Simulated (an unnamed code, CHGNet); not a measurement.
## MoSi2 (P6₂22, No. 180, 9 atoms in the cell; start mp-8938; a measured phase of this formula has another space group): properties by level of theory

| level (code) | equilibrium lattice constant a (Å) | c axis length (Å) |
|---|---|---|
| CHGNet 0.3.0 | 4.609 | 6.650 |
| PBE (unnamed code) | 4.613 | 6.609 |
| PBEsol (unnamed code) | 4.574 | 6.566 |
| r²SCAN (unnamed code) | 4.584 | 6.577 |
| r²SCAN+rVV10 (unnamed code) | 4.577 | 6.569 |

Caveats: the relaxation could not lower the start's symmetry, so the cell can be a saddle point above a distorted one (CHGNet 0.3.0, PBE, PBEsol, r²SCAN). The unnamed code's density-functional and Hartree–Fock values are scalar-relativistic unless marked +SOC, with PAW data made under PBE.

Computed values are for the static lattice.

A start named mp-… is a Materials Project structure, which need not be a measured phase.

The unnamed code is a program for electronic structure.
